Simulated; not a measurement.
Take HfO2 in the fluorite structure (space group Fm-3m, No. 225; a = 5.098 Å) as the base. Axes: x, y, z lie along the cube axes.

Computed with Kohn–Sham DFT with the PBE functional, run with PAW and 420 eV plane waves, no spin-orbit coupling.

Before the change:

The band gap is 3.75 eV and the shortest interatomic distance comes out as 2.207 Å. The electron mass comes out as 1.2 mₑ along k, 0.74 mₑ across (at X).

Perturbation: biaxial strain −2.00 %, plane normal [001], relaxed out of plane (Cartesian); in-plane vectors clamped, the third vector and the atoms free.

**Question.** Estimate the effect on the band gap, shortest interatomic distance, electron mass and out-of-plane strain.

**Answer.** The band gap decreases by 0.13 eV, from 3.75 eV to 3.62 eV; the shortest interatomic distance drops by 0.0237 Å to 2.184 Å; the electron mass goes from 1.2 mₑ along k, 0.74 mₑ across (at X) to 0.41 mₑ out of plane, 1.1 mₑ in plane (at Γ); the out-of-plane strain amounts to +0.75 %.

With Hf present, leaving out spin-orbit coupling can change the band edges. Effective masses come from finite differences of ±0.01 Å⁻¹. Along k means along the line from Γ to the band edge. Whether these cells are dynamically stable was not tested. This is not the structure that HfO2 has at room temperature and ambient pressure.
